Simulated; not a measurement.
System: cubic perovskite RbZnF3. Method: r²SCAN+rVV10 (PAW).

Input file:

Input:
```yaml
crystal:
  lattice:
    - [4.1662062691, 0.0, 0.0]
    - [0.0, 4.1662062691, 0.0]
    - [0.0, 0.0, 4.1662062691]
  atoms:
    - { symbol: Rb, position: [0.0, 0.0, 0.0] }
    - { symbol: Zn, position: [0.5, 0.5, 0.5] }
    - { symbol: F, position: [0.5, 0.0, 0.5] }
    - { symbol: F, position: [0.0, 0.5, 0.5] }
    - { symbol: F, position: [0.5, 0.5, 0.0] }
basis:
  ecutwfc: 560
  ecutrho_ratio: 4
  xc_grid: 3
kpoints:
  mp_grid: { grid: [8, 8, 8] }
hamiltonian:
  xc: r2scan
  dispersion: rvv10
  pseudopotentials: { kind: paw }
scf:
  occupations: { method: fermi_dirac, width: 0.01 }
  convergence: { dr2_threshold: 0.0000000005 }
output:
  forces: true
  stress: true
  eigenvalues: true
```

Q: How many irreducible k-points, plane waves at Γ does the program set up, and what pressure does the run end with?

A: 35 irreducible k-points, 2109 plane waves at Γ; P = -4.44 GPa, so the cell is stretched on average and its volume would shrink at this level.

Excerpt of the program's output:

```
Crystal: 5 atoms, lattice volume = 72.314 Å³
Basis set: ecut = 560 eV, 2109 PW (Γ), exchange–correlation on 108×108×108 points (27 copies of the dense FFT grid, shifted against one another)
Bands: 26, of which v1, the nominal top of the filled ones, is band 21 counted from 1 (20 counted from 0)
Symmetry: 48 space group operations
Space group: Pm-3m (ITA 221), of the structure as read, at distance tolerance 4.2e-5 Å
k-points: 35 of 512
Functional: x = r2scan, c = r2scan + rvv10(b = 11.95, C = 0.0093); τ floored in thin density (d = 2e-4 eV/Å³)
SCF iter   1: F=—  HF=-9034.658611 eV  |F-HF|=—  |Δ(HF+E_count)|=         —  Δρ=1.15e-2  dr2=5.08e-2  dr2_τ=7.52e-2
SCF iter   2: F=—  HF=-9034.708684 eV  |F-HF|=—  |Δ(HF+E_count)|=   5.01e-2  Δρ=3.88e-3  dr2=5.63e-3  dr2_τ=8.35e-4
  ...
SCF iter   8: F=—  HF=-9034.707165 eV  |F-HF|=—  |Δ(HF+E_count)|=   1.84e-8  Δρ=2.30e-6  dr2=2.75e-9  dr2_τ=1.52e-10
SCF iter   9: F=-9034.707165 eV  HF=-9034.707165 eV  |F-HF|=9.09e-12  |Δ(HF+E_count)|=  7.15e-10  Δρ=2.63e-7  dr2=5.31e-11  dr2_τ=1.98e-12
SCF 1 converged in 9 iterations: F = -9034.707165 eV  dr2 = 5.31e-11
SCF converged after 9 iterations
Free energy (F): -9034.707165 eV
Internal energy: -9034.707165 eV  (E = F + TS)
E sigma→0 (E₀):  -9034.707165 eV
Fermi energy:    5.589944 eV
--- Forces (eV/Å), atoms counted from 1 ---
  atom   1  Rb    -0.00000000     0.00000000    -0.00000000
  atom   2  Zn     0.00000000     0.00000000     0.00000000
  atom   3  F      0.00000000    -0.00000000     0.00000000
  atom   4  F      0.00000000     0.00000000     0.00000000
  atom   5  F     -0.00000000     0.00000000     0.00000000
--- Stress (GPa, compression-positive) ---
       -4.441736       0.000000       0.000000
        0.000000      -4.441736       0.000000
        0.000000       0.000000      -4.441736
  P = ⅓ Tr σ = -4.4417 GPa (-44.417 kbar)
```

The cell is one volume of an energy–volume scan, off the minimum.

The PAW data were made under PBE.

Cost on a shared machine: very roughly 14 core-seconds.

The program is a first-principles code.
